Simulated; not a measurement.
**The (100) surface of 3C silicon carbide (Si-terminated top, 2x1 monohydride; a constructed slab, bottom: C-terminated, dihydride, held)**

The numbers are results of PBE (plane waves to 420 eV, PAW), not measurements.

Model: 22-atom slab, C8H6Si8, 9.7 Å thick at the start with caps and adatoms (thin: gaps and levels are the slab's own), 4x8x1 mesh, Fermi-Dirac 0.025 eV, dipole correction, 8 atoms held, the rest relaxed; start symmetry kept, larger cells not searched; no spin, no spin-orbit, no U.

The gap of the slab on its k-mesh is 1.95 eV and the highest filled level below the top vacuum level is 5.56 eV. The cost is very roughly 2.9 core-minutes.
